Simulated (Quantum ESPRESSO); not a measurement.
**σyy against uniaxial strain in bcc Nb (space group 229): C12 (Quantum ESPRESSO, PBE)**

```
CELL_PARAMETERS angstrom
     -1.63116     1.65600     1.65600
      1.63116    -1.65600     1.65600
      1.63116     1.65600    -1.65600
ATOMIC_POSITIONS crystal
  Nb 0.00000 0.00000 0.00000
```

Level of theory: PBE, PSlibrary PAW (PBE) pseudopotentials (plane waves; Quantum ESPRESSO 7.5). Settings: ecutwfc = 72 Ry; ecutrho = 432 Ry; occupations = smearing; smearing = fermi-dirac; degauss = 0.0036749 Ry; potentials = {Nb: Nb.pbe-spn-kjpaw_psl.1.0.0.UPF}; K_POINTS = automatic 36 36 36 0 0 0; conv_thr = 1e-10 Ry. The cell above is the first row's. The rows stretch one cube axis (x) by the strain ε and hold the other two. Stress is positive in tension. In all rows the k mesh is held; the FFT grid is 36 × 36 × 36 up to ε = 1.0 % and 40 × 40 × 40 at 1.5 and 2.0 %.

| ε (%) | σyy (GPa) |
|---|---|
| -1.5 | -1.91 |
| -1.0 | -1.19 |
| -0.5 | -0.50 |
| 0.0 | 0.17 |
| 0.5 | 0.82 |
| 1.0 | 1.45 |
| 1.5 | 2.07 |
| 2.0 | ? |

Taking a parabola for σyy over the 7 complete rows: Least squares gives σyy = 0.170 + 1.3243·ε - 0.0400·ε². Residuals (row less fit): -0.004, 0.004, 0.002, 0.000, -0.002, -0.004, 0.004; standard error 0.004 (degrees of freedom: 4). The slope at ε = 0, 1.3243 GPa per cent, gives C12 ≈ 100 × 1.3243 = 132 GPa, for the static lattice.

### Question
What does the fit predict for σyy at ε = 2.0, and how far is the calculated value from it?

### Answer
σyy = 0.170 + 1.3243 × 2.0 - 0.0400 × 2.0² = 2.659 GPa. The calculation gives 2.67 GPa, 0.011 GPa above the prediction (0.2 % of the range of σyy in the table). The row lies outside the fitted rows, so this is an extrapolation. From the scatter of the fitted rows alone, a prediction at this place has a standard error of 0.008 GPa, so the miss is 1.4 times that. A miss this small may come in part from the change of FFT grid between the rows, and isn't by itself a sign of higher-order elasticity.

Carrying the step between the two nearest rows on in a straight line would have given 2.69, off by 0.02; series whose last step already gives the withheld value aren't shown. The reference cell has the volume at which an earlier scan in this program and functional put its minimum by a fit. The unstrained cell stands at a pressure of -0.17 GPa, and the constants belong to that pressure. Spin polarisation is off. Without a gap such slopes are sensitive to mesh and smearing. Cutoffs and mesh are single choices, not tested for convergence of this quantity. Series with a scatter that would blur these digits, or in which a gap closes, are not shown. Strain series were run only where this level's volume lies within 10 % of a first guess from the measured size.
